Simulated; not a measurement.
Consider a 16-atom cell of (Zn,Cd)Se started in the wurtzite structure, site fractions Zn 0.500, Cd 0.500, short-range order 0.00 among the nearest mixed sites of the first mixed sublattice (0 is random, a negative value favours unlike neighbours), space group Pm at the end. Its start:

```yaml
crystal:
  lattice:
    - [8.44046, 0.00000, 0.00000]
    - [0.00000, 7.31009, 0.00009]
    - [0.00000, 0.00008, 6.92599]
  atoms:
    - { symbol: Cd, position: [0.98951, 0.33925, 0.00490] }
    - { symbol: Cd, position: [0.51049, 0.33925, 0.00490] }
    - { symbol: Cd, position: [0.25000, 0.82182, 0.00516] }
    - { symbol: Zn, position: [0.75000, 0.83341, 0.00216] }
    - { symbol: Cd, position: [0.25000, 0.16592, 0.49300] }
    - { symbol: Zn, position: [0.75000, 0.16096, 0.50182] }
    - { symbol: Zn, position: [0.50850, 0.66889, 0.50117] }
    - { symbol: Zn, position: [0.99150, 0.66889, 0.50117] }
    - { symbol: Se, position: [0.98429, 0.34328, 0.38924] }
    - { symbol: Se, position: [0.51571, 0.34328, 0.38924] }
    - { symbol: Se, position: [0.25000, 0.81114, 0.38948] }
    - { symbol: Se, position: [0.75000, 0.83640, 0.36794] }
    - { symbol: Se, position: [0.25000, 0.16870, 0.87910] }
    - { symbol: Se, position: [0.75000, 0.14565, 0.85945] }
    - { symbol: Se, position: [0.51462, 0.67658, 0.85964] }
    - { symbol: Se, position: [0.98538, 0.67658, 0.85964] }
```

The mixing enthalpy is taken against the end members in the wurtzite type (which need not be the stable form of ZnSe), relaxed in the same cell and mesh.

Calculation: PBE (plane waves to 420 eV, PAW). No spin–orbit coupling; PBE gaps are too small against experiment. Its k-point mesh 3×4×4, Fermi–Dirac width 0.01 eV.

### Question
Predict the alloy's volume, bond lengths, mixing enthalpy and gap.

### Answer
```
Item                                                                                                   Result
----------------------------------------------------------  -------------------------------------------------
volume per atom                                                                                      26.50 Å³
Cd–Se bonds (within 1.22 times the sum of covalent radii)        2.664 Å on average, from 2.639 to 2.696 (16)
Se–Zn bonds (within 1.22 times the sum of covalent radii)        2.507 Å on average, from 2.469 to 2.540 (16)
mixing enthalpy per site of the mixed sublattice                                                       27 meV
departure of the mean lattice parameter from Vegard's line  under 0.15 %, inside the noise of the relaxations
PBE gap over the mesh and listed points off it                                                        0.74 eV
```
